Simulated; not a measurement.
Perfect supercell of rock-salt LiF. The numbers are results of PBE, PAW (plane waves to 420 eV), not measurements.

Input:

Input:
```yaml
crystal:
  lattice:
    - [4.06823569, 0.0, 0.0]
    - [0.0, 4.06823569, 0.0]
    - [0.0, 0.0, 4.06823569]
  atoms:
    - { symbol: Li, position: [0.0, 0.0, 0.0] }
    - { symbol: Li, position: [0.0, 0.5, 0.5] }
    - { symbol: Li, position: [0.5, 0.0, 0.5] }
    - { symbol: Li, position: [0.5, 0.5, 0.0] }
    - { symbol: F, position: [0.0, 0.0, 0.5] }
    - { symbol: F, position: [0.0, 0.5, 0.0] }
    - { symbol: F, position: [0.5, 0.0, 0.0] }
    - { symbol: F, position: [0.5, 0.5, 0.5] }
  supercell: [2, 2, 2]
basis:
  ecutwfc: 420
  ecutrho_ratio: 4
  xc_grid: 2
kpoints:
  mp_grid: { grid: [1, 1, 1] }
hamiltonian:
  xc: pbe
  dispersion: none
  pseudopotentials: { kind: paw }
scf:
  n_extra_bands: 12
  occupations: { method: fermi_dirac, width: 0.01 }
checkpoint:
  read: host.run
  write: host.mesh.run
  write_every: 1000
  write_wavefunctions: false
output:
  forces: true
  eigenvalues: true
  eigenstates:
    kpoints:
      - [0.0, 0.0, 0.0]
    e_range: [-7.0, 7.0]
    localisation: true
```

Output (later SCF tables left out, long numbers rounded):

```
WARN dft: RAYON_NUM_THREADS=4 ignored (pool sized by the plan → 4); use --threads N
Pseudopotentials: kind: paw
Pseudopotential: Li, paw, valence charge 3
Pseudopotential: F, paw, valence charge 7
Functional definition: PBE
Crystal: 64 atoms, lattice volume = 538.652 Å³
Basis set: ecut = 420 eV, 10443 PW (Γ), exchange–correlation on 120×120×120 points (8 copies of the dense FFT grid, shifted against one another)
Bands: 172, of which v1, the nominal top of the filled ones, is band 160 counted from 1 (159 counted from 0)
Symmetry: 1536 space group operations
Space group: Fm-3m (ITA 225), of the structure as read, at distance tolerance 8.1e-5 Å
k-points: 1
Initial density: read from a saved state, or passed on in memory by an earlier SCF of this step, an earlier step, the calling program or the single point that …
Stability of the state it starts from, as read at its close in the unpolarized treatment …
Initial wavefunctions: pseudopotential atomic-orbital guess
Eigensolver: davidson (1 slots, one band per worker (no LLC map))
Functional: x = pbe(κ = 0.804, μ = 0.219515), c = pbe(β = 0.066725)
iter 1 solved again at ethr=1.04e-8 eV; its pass at ethr=3.10e-3 eV (dr2=3.32e-5 eV) is discarded
SCF iter   1: F=—  HF=-32517.245608 eV  |F-HF|=—  |Δ(HF+E_count)|=         —  Δρ=1.74e-6  dr2=1.00e-8  ethr=1.04e-8  ⟨swp⟩=4.0  Hψ=1081  notcnv=0
all-band conjugate gradients solve this SCF's bands
preconditioner: auto → Resta (q_TF=auto, 2.501 Å⁻¹)
SCF iter   2: F=-32517.245608 eV  HF=-32517.245608 eV  |F-HF|=3.07e-9  |Δ(HF+E_count)|=   2.54e-9  Δρ=6.47e-7  dr2=5.54e-10  ethr=3.13e-12  ⟨swp⟩=8.0  Hψ=746  notcnv=0
SCF 1 converged in 2 iterations: F = -32517.245608 eV  dr2 = 5.54e-10
NSCF: frozen V_eff on 1 k-points
SCF converged after 2 iterations
Free energy (F): -32517.245608 eV
Harris-Foulkes:  -32517.245608 eV  (|F-HF|=3.07e-9)
Internal energy: -32517.245608 eV  (E = F + TS)
E sigma→0 (E₀):  -32517.245608 eV
Fermi energy:    5.187552 eV
--- Per-component energies (eV) ---
  E_band       = -3832.274725
  E_kinetic    = 7368.751153
  E_local      = -20787.378412  (includes V_loc(G=0)·N_el)
  E_nonlocal   = 1289.920801
  E_hartree    = 7295.144452
  E_xc         = -2935.782361
  E_vxc        = -3765.494377  (∫ρ·V_xc dr)
  E_paw        = -7096.147028  (= ΣΔE_a)
  E_vpaw       = -2528.436104  (= ΣTr[D̂ρ^β])
  E_aug_tail   = 0.071665  (compensation charges beyond the density's cutoff)
  E_ewald      = -17651.825878
  E_smearing   = -0.000000  (= −TS)
  E_closure    = 0.000000  (closes the sum)
  Σ components = -32517.245608   (vs F -32517.245608, Δ=0.00e0)
  [band-id]    e_kinetic+e_local+e_nonlocal+2·e_hartree+e_vxc+e_vpaw+e_augmentation_tail = -3832.276369   (vs E_band -3832.274725, Δ=-1.64e-3)
--- Forces (eV/Å), atoms counted from 1 ---
  atom   1  Li    -0.00000000     0.00000000    -0.00000000
  atom   2  Li    -0.00000000     0.00000000     0.00000000
  atom   3  Li    -0.00000000     0.00000000     0.00000000
  atom   4  Li    -0.00000000    -0.00000000    -0.00000000
  atom   5  F     -0.00000000    -0.00000000     0.00000000
  atom   6  F     -0.00000000    -0.00000000     0.00000000
  atom   7  F     -0.00000000    -0.00000000     0.00000000
  atom   8  F     -0.00000000     0.00000000    -0.00000000
  atom   9  Li    -0.00000000    -0.00000000    -0.00000000
  atom  10  Li    -0.00000000     0.00000000     0.00000000
  atom  11  Li    -0.00000000     0.00000000    -0.00000000
  atom  12  Li    -0.00000000    -0.00000000    -0.00000000
  atom  13  F     -0.00000000     0.00000000     0.00000000
  atom  14  F     -0.00000000     0.00000000    -0.00000000
  atom  15  F     -0.00000000     0.00000000    -0.00000000
  atom  16  F     -0.00000000     0.00000000     0.00000000
  atom  17  Li    -0.00000000     0.00000000     0.00000000
  atom  18  Li    -0.00000000     0.00000000     0.00000000
  atom  19  Li    -0.00000000    -0.00000000    -0.00000000
  atom  20  Li    -0.00000000    -0.00000000     0.00000000
  atom  21  F     -0.00000000    -0.00000000     0.00000000
  atom  22  F     -0.00000000    -0.00000000     0.00000000
  atom  23  F     -0.00000000    -0.00000000     0.00000000
  atom  24  F     -0.00000000    -0.00000000     0.00000000
  atom  25  Li    -0.00000000     0.00000000     0.00000000
  atom  26  Li    -0.00000000     0.00000000     0.00000000
  atom  27  Li    -0.00000000    -0.00000000    -0.00000000
  atom  28  Li    -0.00000000    -0.00000000    -0.00000000
  atom  29  F     -0.00000000     0.00000000     0.00000000
  atom  30  F     -0.00000000    -0.00000000     0.00000000
  atom  31  F     -0.00000000    -0.00000000    -0.00000000
  atom  32  F     -0.00000000    -0.00000000     0.00000000
  atom  33  Li     0.00000000    -0.00000000    -0.00000000
  atom  34  Li     0.00000000     0.00000000    -0.00000000
  atom  35  Li    -0.00000000    -0.00000000    -0.00000000
  atom  36  Li    -0.00000000    -0.00000000    -0.00000000
  atom  37  F     -0.00000000    -0.00000000    -0.00000000
  atom  38  F     -0.00000000    -0.00000000     0.00000000
  atom  39  F      0.00000000    -0.00000000    -0.00000000
  atom  40  F      0.00000000    -0.00000000    -0.00000000
  atom  41  Li    -0.00000000    -0.00000000    -0.00000000
  atom  42  Li     0.00000000    -0.00000000    -0.00000000
  atom  43  Li    -0.00000000    -0.00000000    -0.00000000
  atom  44  Li    -0.00000000    -0.00000000    -0.00000000
  atom  45  F     -0.00000000    -0.00000000     0.00000000
  atom  46  F     -0.00000000    -0.00000000    -0.00000000
  atom  47  F      0.00000000    -0.00000000    -0.00000000
  atom  48  F     -0.00000000    -0.00000000    -0.00000000
  atom  49  Li    -0.00000000    -0.00000000     0.00000000
  atom  50  Li     0.00000000    -0.00000000     0.00000000
  atom  51  Li     0.00000000    -0.00000000    -0.00000000
  atom  52  Li    -0.00000000    -0.00000000    -0.00000000
  atom  53  F     -0.00000000    -0.00000000    -0.00000000
  atom  54  F     -0.00000000    -0.00000000    -0.00000000
  atom  55  F     -0.00000000    -0.00000000     0.00000000
  atom  56  F     -0.00000000    -0.00000000    -0.00000000
  atom  57  Li    -0.00000000    -0.00000000    -0.00000000
  atom  58  Li     0.00000000    -0.00000000    -0.00000000
  atom  59  Li    -0.00000000    -0.00000000    -0.00000000
  atom  60  Li    -0.00000000    -0.00000000    -0.00000000
  atom  61  F     -0.00000000     0.00000000     0.00000000
  atom  62  F     -0.00000000    -0.00000000    -0.00000000
  atom  63  F     -0.00000000     0.00000000    -0.00000000
  atom  64  F     -0.00000000    -0.00000000    -0.00000000
  max |Σ_I F_I| component: 1.47e-23 eV/Å
--- Band table (eV) ---
  k-point 0: bands = [bands 149 to 170 of 172] ["0.5381", "0.5539", "0.5539", "0.5539", "0.5539", "0.5539", "0.5539", "0.5539", "0.5539", "0.7701", "0.7701", "0.7701", "9.5940", "11.4061", "11.4061", "11.4061", "11.4061", "11.9126", "11.9126", "11.9126", "11.9126", "11.9126"]
```
